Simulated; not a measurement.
Surface: wurtzite AlN(10-10), 3x2 cell, 3 double layers, lowest double layer fixed; cell 9.3 x 10.0 Å; about 6 Å thick over its heavy atoms, 24 atoms held. Calculation: PBE-D3(BJ) (plane waves to 420 eV, PAW). k mesh 1 x 1 x 1. The slab states were run without spin polarisation. Slab thickness, cell and mesh are as stated and are not converged limits. Barriers come from a climbing-image nudged elastic band between relaxed ends, or a saddle search from its top (force threshold 0.05 eV/Å), without zero-point or thermal terms. The saddle order is not shown. The relaxed ends are local minima reached from one prepared geometry each.

Structure at the top of the path for: GeH4 dissociates at its Ge-H bond, H on Al and Ge on N (to an N site 1.8 Å from the first).

```yaml
crystal:
  lattice:
    - [9.32820, 0.00000, 0.00000]
    - [0.00000, 9.95720, 0.00000]
    - [0.00000, 0.00000, 23.00000]
  atoms:
    - { symbol: N, position: [0.00057, 0.18683, 0.31377] }
    - { symbol: Al, position: [0.00076, 0.01062, 0.30386] }
    - { symbol: Al, position: [0.16678, 0.24595, 0.28025] }
    - { symbol: N, position: [0.16746, 0.43618, 0.27628] }
    - { symbol: Al, position: [0.16713, 0.99805, 0.19572] }
    - { symbol: N, position: [0.16713, 0.18820, 0.19824] }
    - { symbol: Al, position: [0.00053, 0.24814, 0.16192] }
    - { symbol: N, position: [0.00085, 0.43851, 0.15947] }
    - { symbol: Al, position: [0.00051, 0.99485, 0.07726] }
    - { symbol: N, position: [0.00051, 0.18549, 0.08132] }
    - { symbol: Al, position: [0.16718, 0.26063, 0.05379] }
    - { symbol: N, position: [0.16718, 0.43680, 0.04348] }
    - { symbol: N, position: [0.00156, 0.68637, 0.31401] }
    - { symbol: Al, position: [0.00082, 0.50988, 0.30350] }
    - { symbol: Al, position: [0.16712, 0.74457, 0.27953] }
    - { symbol: N, position: [0.16748, 0.93533, 0.27665] }
    - { symbol: Al, position: [0.16814, 0.49740, 0.19629] }
    - { symbol: N, position: [0.16773, 0.68812, 0.19834] }
    - { symbol: Al, position: [0.00062, 0.74751, 0.16197] }
    - { symbol: N, position: [0.00055, 0.93792, 0.15946] }
    - { symbol: Al, position: [0.00051, 0.49485, 0.07726] }
    - { symbol: N, position: [0.00051, 0.68549, 0.08132] }
    - { symbol: Al, position: [0.16718, 0.76063, 0.05379] }
    - { symbol: N, position: [0.16718, 0.93680, 0.04348] }
    - { symbol: N, position: [0.33377, 0.18788, 0.31353] }
    - { symbol: Al, position: [0.33385, 0.01203, 0.30322] }
    - { symbol: Al, position: [0.50090, 0.24597, 0.28039] }
    - { symbol: N, position: [0.49967, 0.43633, 0.27682] }
    - { symbol: Al, position: [0.50064, 0.99819, 0.19573] }
    - { symbol: N, position: [0.50057, 0.18838, 0.19831] }
    - { symbol: Al, position: [0.33384, 0.24805, 0.16190] }
    - { symbol: N, position: [0.33386, 0.43811, 0.15919] }
    - { symbol: Al, position: [0.33385, 0.99485, 0.07726] }
    - { symbol: N, position: [0.33384, 0.18549, 0.08132] }
    - { symbol: Al, position: [0.50051, 0.26063, 0.05379] }
    - { symbol: N, position: [0.50051, 0.43680, 0.04348] }
    - { symbol: N, position: [0.33428, 0.68633, 0.31375] }
    - { symbol: Al, position: [0.33308, 0.50321, 0.30996] }
    - { symbol: Al, position: [0.50102, 0.74466, 0.27937] }
    - { symbol: N, position: [0.50029, 0.93543, 0.27664] }
    - { symbol: Al, position: [0.49937, 0.49731, 0.19649] }
    - { symbol: N, position: [0.50012, 0.68803, 0.19830] }
    - { symbol: Al, position: [0.33391, 0.74786, 0.16172] }
    - { symbol: N, position: [0.33392, 0.93821, 0.15943] }
    - { symbol: Al, position: [0.33385, 0.49485, 0.07726] }
    - { symbol: N, position: [0.33384, 0.68549, 0.08132] }
    - { symbol: Al, position: [0.50051, 0.76063, 0.05379] }
    - { symbol: N, position: [0.50051, 0.93680, 0.04348] }
    - { symbol: N, position: [0.66717, 0.18661, 0.31380] }
    - { symbol: Al, position: [0.66721, 0.01045, 0.30377] }
    - { symbol: Al, position: [0.83380, 0.24498, 0.28045] }
    - { symbol: N, position: [0.83363, 0.43565, 0.27658] }
    - { symbol: Al, position: [0.83393, 0.99784, 0.19584] }
    - { symbol: N, position: [0.83385, 0.18824, 0.19830] }
    - { symbol: Al, position: [0.66716, 0.24819, 0.16194] }
    - { symbol: N, position: [0.66664, 0.43856, 0.15957] }
    - { symbol: Al, position: [0.66718, 0.99485, 0.07726] }
    - { symbol: N, position: [0.66718, 0.18549, 0.08132] }
    - { symbol: Al, position: [0.83384, 0.26063, 0.05379] }
    - { symbol: N, position: [0.83384, 0.43680, 0.04348] }
    - { symbol: N, position: [0.66678, 0.68685, 0.31378] }
    - { symbol: Al, position: [0.66672, 0.51026, 0.30359] }
    - { symbol: Al, position: [0.83427, 0.74470, 0.28070] }
    - { symbol: N, position: [0.83408, 0.93528, 0.27675] }
    - { symbol: Al, position: [0.83381, 0.49766, 0.19574] }
    - { symbol: N, position: [0.83402, 0.68809, 0.19853] }
    - { symbol: Al, position: [0.66727, 0.74746, 0.16198] }
    - { symbol: N, position: [0.66723, 0.93792, 0.15949] }
    - { symbol: Al, position: [0.66718, 0.49485, 0.07726] }
    - { symbol: N, position: [0.66718, 0.68549, 0.08132] }
    - { symbol: Al, position: [0.83384, 0.76063, 0.05379] }
    - { symbol: N, position: [0.83384, 0.93680, 0.04348] }
    - { symbol: Ge, position: [0.33469, 0.64745, 0.41526] }
    - { symbol: H, position: [0.32346, 0.48745, 0.38595] }
    - { symbol: H, position: [0.21232, 0.75118, 0.41561] }
    - { symbol: H, position: [0.49093, 0.69535, 0.41561] }
    - { symbol: H, position: [0.31302, 0.57050, 0.47441] }
```

```
Item                                                                                                                   Result
----------------------------------------------------------------------------------------------------  -----------------------
Forward barrier                                                                                                       0.23 eV
Backward barrier                                                                                                      1.61 eV
Path length                                                                                                            6.65 Å
Band iterations                                                                                                             8
Movable images                                                                                                              7
Barrier without the D3 term at these geometries                                                                       0.30 eV
Highest plain CHGNet energy over the start along the first path, which was laid between the DFT ends                  0.00 eV
Cost of this run                                                                                      roughly 18 core-minutes
```
